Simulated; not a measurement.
The reference is HfO$_{2}$ in the fluorite structure (space group Fm-3m, No. 225; a = 5.098 Å). Axes: x, y, z lie along the cube axes.

(Cell as relaxed with PBE.)

Levels (PAW, earlier PAW set): PBE (420 eV, no spin-orbit coupling); r2SCAN (500 eV, no spin-orbit coupling).

Each level relaxes its own structure.

```csv
base,PBE,r2SCAN
volume per atom,11.04 Å³,10.79 Å³
lattice parameter a,5.098 Å,5.059 Å
band gap,3.75 eV,4.30 eV
```

It is then changed as follows: uniaxial strain ε_yy = +1.30 %, all other strain components held at zero; the atoms relax in the strained cell.

```csv
quantity,PBE,r2SCAN
"stress (xx, yy, zz, yz, xz, xy; compression positive)","(-1.17, -6.90, -1.17, 0.00, 0.00, 0.00) GPa",[?]
electron mass,"1.2 mₑ along k, 0.75 mₑ across (at X)",[?]
```

Q: Predict the r2SCAN column.

A: 
- stress (xx, yy, zz, yz, xz, xy; compression positive), r2SCAN: (-1.31, -7.57, -1.31, 0.00, 0.00, 0.00) GPa
- electron mass, r2SCAN: 1.1 mₑ along k, 0.77 mₑ across (at X)

The two differ in detail. Neither level is exact; r2SCAN is the comparison here, not a measurement.

With Hf present, leaving out spin-orbit coupling can change the band edges. Effective masses come from finite differences of ±0.01 Å⁻¹. Along k means along the line from Γ to the band edge. Stability against distortions was not tested. This is not the structure that HfO2 has at room temperature and ambient pressure.
